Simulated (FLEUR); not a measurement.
# Several settings converged on ZrB2 (P6mm, 3 atoms in the cell)

```
CELL_PARAMETERS angstrom
      1.59292    -2.75903     0.00000
      1.59292     2.75903     0.00000
      0.00000     0.00000     3.54765
ATOMIC_POSITIONS crystal
  Zr 0.00000 0.00000 0.01409
  B  0.33333 0.66667 0.50000
  B  0.66667 0.33333 0.50000
```

Base method: PBE, all-electron FLAPW (FLEUR), scalar-relativistic valence.

Base settings: Kmax = 3.8 1/bohr; GmaxXC = 11.4 1/bohr; xcFunctional = pbe; jspins = 1; l_soc = F; mode = hist; fermiSmearingEnergy = 0.00367493 Htr; mesh (inpgen div1-3) = 6 6 4; inpgen gamma flag = true; Gmax = 11.4 1/bohr.

Core times come from one kind of shared machine, to one figure; runs under 30 s give none.

**The k-point mesh**

Moved along: kpt_gamma.

The second cell is the first with its lattice scaled by 0.98.

Only quantities that move along the ladder and can be compared are tabulated.

```tsv
kpt_div	free energy less the last step's (meV/atom)	energy of the compressed cell less the first (meV/atom)	core time / last (rough)
2 2 2	167.72	20.97	–
3 3 3	-14.26	19.26	–
5 5 4	8.38	22.47	–
6 6 4	14.31	21.91	0.4
7 7 5	7.08	22.50	–
8 8 7	1.09	21.09	0.5
11 11 9	0.00	21.12	1
```

Coarsest kpt_div that holds the free energy within 5 meV/atom of the last step, with all finer ones: 8 8 7; the step before is off by 7.1 meV/atom.

Coarsest kpt_div that holds the energy of the compressed cell less the first within 0.5 meV/atom of the last step, with all finer ones: 8 8 7; the step before is off by 1.4 meV/atom.

**The k-point mesh at a smearing width of 0.05 eV**

In this ladder: fermiSmearingEnergy = 0.00183747 Htr. Moved along: kpt_gamma.

The second cell is the first with its lattice scaled by 0.98.

Only quantities that move along the ladder and can be compared are tabulated.

| kpt_div | free energy less the last step's (meV/atom) | energy of the compressed cell less the first (meV/atom) | core time / last (rough) |
|---|---|---|---|
| 4 4 3 | 15.74 | 21.53 | – |
| 6 6 5 | 14.45 | 21.75 | 0.06 |
| 9 9 7 | 2.75 | 21.48 | 0.07 |
| 11 11 8 | -1.10 | 21.03 | 0.2 |
| 16 16 12 | -0.46 | 21.04 | 0.3 |
| 23 23 18 | 0.00 | 21.08 | 1 |

Coarsest kpt_div that holds the free energy within 5 meV/atom of the last step, with all finer ones: 9 9 7, at about 0.07 of the last step's time; the step before is off by 14 meV/atom.

Coarsest kpt_div that holds the energy of the compressed cell less the first within 0.5 meV/atom of the last step, with all finer ones: 9 9 7, at about 0.07 of the last step's time; the step before is off by 0.66 meV/atom.

The energy difference between the two cells stays within 1 meV/atom of the last step's from 4 4 3 on, the total only from 16 16 12 on: much of the error is common to both cells and cancels.

**The mesh under tetrahedron occupations**

In this ladder: mode = tetra; fermiSmearingEnergy = 0.0001 Htr.

Only quantities that move along the ladder and can be compared are tabulated.

| kpt_div | free energy less the last step's (meV/atom) | core time / last (rough) |
|---|---|---|
| 5 5 4 | 14.97 | 0.1 |
| 8 8 6 | 0.46 | 0.2 |
| 12 12 9 | 2.01 | 0.2 |
| 14 14 11 | 1.41 | 0.5 |
| 22 22 17 | 0.00 | 1 |

Coarsest kpt_div that holds the free energy within 5 meV/atom of the last step, with all finer ones: 8 8 6, at about 0.2 of the last step's time; the step before is off by 15 meV/atom.

On the base run: the starting cell has typed, rounded lattice constants, without a prior relaxation at this level. Its lattice was rescaled by up to half a per cent. One atom was moved a little off its site on purpose. Values depend on the basis (sphere radii, cutoffs, local orbitals), which need not be converged.
